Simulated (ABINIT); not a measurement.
ABINIT 10.0.3, DFT, PBE, plane waves, JTH v2.0 PBE PAW: MgTe (from the phase in space group 194, mp-1017510), 4 atoms. Basis and mesh were picked for this test and aren't claimed converged.

```
Item                                                                Result
----------------------------------------  --------------------------------
cell                                      4.21, 4.21, 6.86 Å; 90, 90, 120°
task                                                                   scf
ecut                                                                 15 Ha
pawecutdg                                                            30 Ha
nband                                                                   24
k mesh (ngkpt)                                                       4×4×2
shiftk                                                               0×0×0
nstep                                                                  100
tolvrs                                                               1e-09
occopt                                                                   7
tsmear                                                            0.002 Ha
prtwf                                                                    0
prtden                                                                   0
paral_kgb                                                                1
ranks over k-points and spins (np_spkpt)                                 2
ranks over bands (npband)                                                1
ranks over FFT planes (npfft)                                            1
bands a rank in one block (bandpp)                                      24
wfoptalg                                                               114
nline                                                          4 (default)
kptopt                                                         1 (default)
k-points after symmetry                                                  8
bands                                                                   24
symmetry operations                                                     24
```

Settings of this run: diemac = 12, iscf = 17, dielng = 1.07748, iprcel = 0, npulayit = 7, diemix = 0.2; 2 ranks.

| iteration | deltaE (Ha) | residm | nres2 |
|---|---|---|---|
| 1 | -1.439E+02 | 1.242E-04 | 1.289E+00 |
| 2 | 5.062E-03 | 5.873E-06 | 8.617E-01 |
| 3 | 7.918E-03 | 7.186E-06 | 5.672E-02 |
| 4 | 1.975E-04 | 1.119E-05 | 2.999E-03 |
| 5 | -3.992E-05 | 2.317E-06 | 9.393E-04 |
| 6 | -1.180E-05 | 2.167E-06 | 1.592E-04 |
| 7 | -1.470E-05 | 9.736E-07 | 8.128E-05 |
| 8 | -9.716E-06 | 8.955E-07 | 5.022E-05 |
| 9 | -6.125E-06 | 8.999E-08 | 3.173E-05 |
| 10 | -3.920E-06 | 2.523E-07 | 2.031E-05 |
| 11 | -2.479E-06 | 1.458E-08 | 1.294E-05 |
| 12 | -1.602E-06 | 6.144E-08 | 8.257E-06 |
| 13 | -1.025E-06 | 9.921E-09 | 5.295E-06 |
| 14 | -6.550E-07 | 8.813E-09 | 3.386E-06 |
| 15 | -4.198E-07 | 1.793E-09 | 2.174E-06 |
| 16 | -2.694E-07 | 4.666E-09 | 1.390E-06 |
| 17 | -1.730E-07 | 4.614E-10 | 8.937E-07 |
| 18 | -1.102E-07 | 1.367E-09 | 5.715E-07 |
| 19 | -7.119E-08 | 2.681E-10 | 3.661E-07 |
| 20 | -4.640E-08 | 3.863E-10 | 2.332E-07 |
| 21 | -2.961E-08 | 4.602E-11 | 1.493E-07 |
| 22 | -1.920E-08 | 3.444E-11 | 9.522E-08 |
| 23 | -1.229E-08 | 1.407E-11 | 6.098E-08 |
| 24 | -7.976E-09 | 2.190E-11 | 3.904E-08 |
| 25 | -5.161E-09 | 9.426E-12 | 2.501E-08 |
| 26 | -3.284E-09 | 7.045E-12 | 1.600E-08 |
| 27 | -2.171E-09 | 2.370E-12 | 1.025E-08 |
| 28 | -1.406E-09 | 3.336E-12 | 6.541E-09 |
| 29 | -9.419E-10 | 1.145E-12 | 4.188E-09 |
| 30 | -6.027E-10 | 2.546E-12 | 2.678E-09 |
| 31 | -4.073E-10 | 1.369E-13 | 1.713E-09 |
| 32 | -2.813E-10 | 4.811E-13 | 1.097E-09 |
| 33 | -1.909E-10 | 8.799E-14 | 7.018E-10 |

It converged after 33 SCF iterations.

Problem. Which change of one setting makes this cycle converge in far fewer steps?

Solution. Several could match; the one computed here: diemix = 0.7 (default) (8 SCF iterations) or diemix = 1 (8 SCF iterations), all else kept. The first change moves the result by: energy under 0.001 meV/atom, pressure 0.0011 GPa. Counts are of single runs.
